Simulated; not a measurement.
Bader charge (e) of the atoms of the slab's upper half, from the top down, for a constructed model of the (0001) surface of hcp Re, a layer of Rh in place of the second plane (bottom of the slab: a bare face, its two planes held).

Computed with PBE (plane waves to 420 eV, PAW).

Slab: 6 atoms, 11.1 Å thick at the start; k 15x15x1, smearing 0.1 eV, dipole-corrected; 2 atoms held, the rest relaxed; start symmetry kept, larger cells not searched; no spin, no spin-orbit, no U. It is one candidate, not shown to be the stable structure of the face.

Task: The atoms and their depths (Å) are Re6 0.00, Rh5 2.12, Re4 4.35. Give the Bader charge (e) of each.

Result: Re6 0.10, Rh5 -0.22, Re4 0.09.
